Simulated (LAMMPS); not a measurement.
Cu (fcc) with 75 % of Cu sites Ni at 2290 K and zero pressure, started from the melt, with several potentials, in cells of their own sizes.

Interatomic potentials used:
- EAM-type CuNi.eam.alloy: classical MD, pair style eam/alloy, file CuNi.eam.alloy (LAMMPS); Onat and Durukanoglu, J Phys Cond Matt, 26, 035404 (2014)
- EAM-type smf7: classical MD, pair style eam, the elements' _smf7.eam files (smf7) (LAMMPS); Foiles, Phys Rev B 32, 7685 (1985)
- EAM-type universal-3 set of Foiles, Baskes and Daw: classical MD, pair style eam, the elements' _u3.eam files (universal-3 set of Foiles, Baskes and Daw) (LAMMPS); Foiles et al, Phys Rev B, 33, 7983 (1986)

| potential | state | volume | first peak of g(r), Cu-Ni | coordination number of Cu by Ni | self-diffusion coefficient of Cu (not corrected for cell size) | viscosity | mean frequency of atomic motion in the liquid | rough cost (ms per atom and simulated ps) |
|---|---|---|---|---|---|---|---|---|
| EAM-type CuNi.eam.alloy | liquid | 13.509 ± 0.002 Å³/atom | 2.47 Å, height 2.4 | 9.8 (counted to 3.50 Å) | (8.4 ± 0.2) × 10^-5 cm²/s | 2.0 ± 0.1 mPa s | 4.7 THz | 1 to 3 |
| EAM-type smf7 | liquid | 14.089 ± 0.004 Å³/atom | 2.53 Å, height 2.2 | 9.5 (counted to 3.58 Å) | (8.8 ± 0.2) × 10^-5 cm²/s | 2.0 ± 0.1 mPa s | 4.7 THz | 0.3 to 1 |
| EAM-type universal-3 set of Foiles, Baskes and Daw | liquid | 13.939 ± 0.003 Å³/atom | 2.45 Å, height 2.3 | 9.3 (counted to 3.50 Å) | (9.3 ± 0.1) × 10^-5 cm²/s | 2.1 ± 0.1 mPa s | 4.7 THz | 0.3 to 1 |

Costs are rough: whole-run CPU time with set-up and analysis, from shared machines, in bands a factor of about three wide.

Caution: a run this short can hold a crystal over, or a liquid under, the potential's own melting point, which these runs don't give.

States go by the mean squared displacement: a species diffuses where it passes 1.5 Å², still rises and gives D over 1e-6 cm²/s; a crystal has left its structure where atoms lie 0.35 Å off their sites on average or a cubic box changes its shape by 3 %, or the axial ratios of another lie 8 % off the starting cell's, which the potential's own relaxation can also do.

Errors of D are the spread over four groups of atoms in one short run; a floor of about 5 %, a picked value, is safer.

Errors shown are sampling errors alone.
